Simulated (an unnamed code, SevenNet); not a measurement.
How the bulk modulus B0 of zinc-blende InN (metastable phase) moves with the method

No measured value is used here.

```csv
level (code),value (GPa),cell (Å³/atom)
SevenNet-l3i5 (SevenNet),126,16.18
LDA (unnamed code),146,15.07
PBE (unnamed code),122,16.09
PBE+SOC (unnamed code),122,16.07
PBEsol (unnamed code),135,15.50
PBEsol+SOC (unnamed code),136,15.49
r²SCAN (unnamed code),140,15.62
HSE06 (unnamed code),144,15.47
PBE0 (unnamed code),145,15.46
```

Each level is taken at its own relaxed cell. Cutoffs and k meshes differ between the levels. The unnamed code's density-functional and Hartree–Fock values are scalar-relativistic unless marked +SOC, with PAW data made under PBE.

Machine-learned potentials (SevenNet-l3i5) are trained on DFT data, which may include these solids.

The unnamed code is an electronic-structure program.
